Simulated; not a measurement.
**Ti under load (space group P6/mmm): band-structure transport figures**

Here is the system:

```
Ti
1.0
    4.45455     0.00000     0.00000
   -2.22728     3.85776     0.00000
    0.00000     0.00000     2.76528
Ti
3
Direct
  0.00000   0.00000   0.00000
  0.33333   0.66667   0.50000
  0.66667   0.33333   0.50000
```

These are PBEsol, rigid bands (plane waves, PAW, scalar-relativistic) values and carry that method's errors. Condition of this run: hydrostatic pressure 5 GPa (the target of the relaxation). How the cell was made: cell and atoms relaxed with PBEsol, then loaded as said.

```
Quantity                                                           Result
------------------------------------  -----------------------------------
density of states at the Fermi level    2.64 states/(eV·cell), both spins
bare Sommerfeld coefficient                      2.1 mJ/(mol of atoms·K²)
Drude plasma energy                                                3.5 eV
root-mean-square Fermi velocity                                 2.9e5 m/s
resistivity times τ                   40 (x), 40 (y), 39 (z) ×10⁻²² Ω·m·s
```

A metal at this level (no band gap); rigid bands, thermally averaged at 300 K, both spins. Spin-orbit coupling is left out. τ is one relaxation time for all states.

Ti under load (space group P6/mmm) is not the form stable at room temperature and pressure; it is a metastable, high-pressure, high- or low-temperature or hypothetical form.
